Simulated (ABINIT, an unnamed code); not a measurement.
An ABINIT input for a self-consistent single point of Mg2Sn (P6_3/mmc, 6 atoms in the cell) (DFT, PBEsol, plane waves, norm-conserving pseudopotentials (PseudoDojo nc-sr-04 PBEsol standard)):

```
# Mg2Sn, PseudoDojo nc-sr-04 PBEsol standard
pp_dirpath "./"
pseudos "Mg.upf, Sn.upf"
acell 9.3678484308 9.3678484308 11.6188525759
rprim
         1.0000000000    0.0000000045    0.0000000000
        -0.5000000039    0.8660254016    0.0000000000
         0.0000000000    0.0000000000    1.0000000000
natom 6
ntypat 2
znucl 12 50
typat 1 1 1 1 2 2
xred
         0.0000000000    0.0000000000    0.0000000000
         0.0000000000    0.0000000000    0.5000000000
         0.6666666667    0.3333333333    0.2500000000
         0.3333333333    0.6666666667    0.7500000000
         0.6666666667    0.3333333333    0.7500000000
         0.3333333333    0.6666666667    0.2500000000
ecut 42 Ha
ixc -116133
occopt 7
tsmear 0.00367493
nband 43
kptopt 1
ngkpt 5 5 4
nshiftk 1
shiftk 0 0 0
nstep 80
toldfe 1.0e-09
prtwf 0
prtden 0
```

Problem. Write the same calculation as an input for the unnamed code.

Solution. This is the input that was run; spellings and numerical settings could be chosen otherwise.

Unnamed-code input:
```yaml
crystal:
  lattice:
    - [4.95725200, 0.00000000, 0.00000000]
    - [-2.47862600, 4.29310600, 0.00000000]
    - [0.00000000, 0.00000000, 6.14843200]
  atoms:
    - { symbol: Mg, position: [0.00000000, 0.00000000, 0.00000000] }
    - { symbol: Mg, position: [0.00000000, 0.00000000, 0.50000000] }
    - { symbol: Mg, position: [0.66666700, 0.33333300, 0.25000000] }
    - { symbol: Mg, position: [0.33333300, 0.66666700, 0.75000000] }
    - { symbol: Sn, position: [0.66666700, 0.33333300, 0.75000000] }
    - { symbol: Sn, position: [0.33333300, 0.66666700, 0.25000000] }
basis:
  ecutwfc: 420.0
kpoints:
  mp_grid: { grid: [5, 5, 4] }
hamiltonian:
  xc: pbesol
  pseudopotentials: { paw: { folder: ./paw }, kind: paw }
scf:
  occupations: { method: gaussian, width: 0.1 }
output:
  forces: true
  eigenvalues: true
  stress: true
```

Basis settings and potentials, where a program has them, do not carry over. This input uses DFT, PBEsol, plane waves, PAW files made with PBE. Both were run: pressure 1.69 GPa in ABINIT and 1.62 in the unnamed code. The unnamed code's pressure is the one without its finite-basis correction.

On the unnamed code: the starting cell comes from a database of computed structures (which also holds hypothetical and non-ambient phases and stackings), without a prior relaxation at this level. For this run, on top of that: lattice scaled by 0.98.

On ABINIT: the starting cell comes from a database of computed structures (which also holds hypothetical and non-ambient phases and stackings), without a prior relaxation at this level. For this run, on top of that: lattice scaled by 0.98.
